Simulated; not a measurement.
Band offset of MgSe/CdSe (001) on MgSe by the potential line-up, from a (001) superlattice of 6 double layers of MgSe and 6 of CdSe (both in the zinc blende type), in-plane lattice that of MgSe; the cell holds Mg6Se12Cd6 (MgSe and CdSe held in this type, which need not be the stable form). Offsets are the edge of CdSe less that of MgSe.

Values marked by level come from PBE (plane waves to 420 eV, PAW); HSE06 (plane waves to 420 eV, PAW). Geometries and values that name no level are of the first. Spin–orbit coupling is left out; PBE gaps are too small against experiment. Its k-point mesh 6×6×1, Fermi–Dirac width 0.01 eV. HSE06 ran on meshes of its own (5×5×4, 5×5×3); its edges and gaps are taken over the mesh and over extra points off it, mostly where PBE has its edges.

| quantity (eV) | MgSe | CdSe |
|---|---|---|
| valence edge over the bulk's mean potential (HSE06) | -0.403 | 0.024 |
| conduction edge over the same (HSE06) | 3.103 | 1.385 |

In the superlattice the mean electrostatic potential energy in CdSe lies +0.429 eV against that in MgSe (PBE).

Question: Work out the offsets and the type of alignment.

Answer: Valence: 0.024 − (-0.403) + (+0.429) ≈ +0.9 eV. Conduction: 1.385 − (3.103) + (+0.429) = -1.29 eV. The junction is type I (straddling).
